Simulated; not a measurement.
Functionals compared on the (110) surface of rock-salt NbN (a high-symmetry phase, unstable at 0 K and held by its symmetry) in its 1x1 cell (cut with top plane N + Nb, bottom plane N + Nb), outermost plane spacing 1.56 Å in the ideal cut, in the program (plane waves, PAW). The structure was relaxed with PBE; the other rows are single points on it, each with its references at the same level. Cutoff 420 eV (500 eV for r2SCAN).

Slab: 16 atoms, N8Nb8, 10.9 Å thick at the start; k 12x9x1, smearing 0.1 eV, dipole-corrected; all atoms relaxed; symmetry of the start imposed; no spin, no spin-orbit, no U. These notes are the PBE run's.

```
functional  surface energy (J/m²)  work function of the top face (eV)           rough cost of the single point
----------  ---------------------  ----------------------------------  ---------------------------------------
PBE                          2.00                                3.66                                        –
LDA                          2.67                                4.05                 roughly 100 core-seconds
PBEsol                          ?                                   ?  about 100 core-seconds (a rough figure)
RPBE                         1.70                                3.46                  roughly 60 core-seconds
r2SCAN                       2.20                                3.51            very roughly 2.4 core-minutes
```

Q: What belongs in the gaps?

A: 
- PBEsol, surface energy (J/m²): 2.42
- PBEsol, work function of the top face (eV): 3.75

The program is a first-principles code.
